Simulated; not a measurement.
Al2Au, response to strain

The reference is Al2Au (space group Fm-3m, No. 225; a = 6.061 Å; relaxed with 0.1 eV smearing). Axes: x, y, z lie along the cube axes.

Strains are applied to the cell and any free atomic positions relax; under biaxial strain the out-of-plane vector relaxes too.

The values are results of PBE/PAW, no SOC, not measurements.

Notes on the quantities. in-plane stress: mean in-plane stress (compression positive).

```csv
change,out-of-plane strain,shortest interatomic distance,in-plane stress
base,–,262.5 pm,–
"biaxial strain −2.50 %, plane normal [001], relaxed out of plane",+3.43 %,261.2 pm,+2.8 GPa
"biaxial strain −2.00 %, plane normal [001], relaxed out of plane",+2.69 %,261.4 pm,+2.2 GPa
"biaxial strain −1.50 %, plane normal [001], relaxed out of plane",+1.99 %,261.6 pm,+1.7 GPa
"biaxial strain −1.00 %, plane normal [001], relaxed out of plane",+1.30 %,261.9 pm,+1.1 GPa
"biaxial strain −0.50 %, plane normal [001], relaxed out of plane",+0.64 %,262.1 pm,+0.6 GPa
"biaxial strain +1.00 %, plane normal [001], relaxed out of plane",-1.20 %,263.2 pm,-1.2 GPa
"biaxial strain +1.50 %, plane normal [001], relaxed out of plane",-1.78 %,263.6 pm,-1.8 GPa
"biaxial strain +2.00 %, plane normal [001], relaxed out of plane",-2.32 %,264.0 pm,-2.4 GPa
"biaxial strain +3.00 %, plane normal [001], relaxed out of plane",-3.35 %,264.9 pm,-3.6 GPa
```

No phonon test of stability was made.
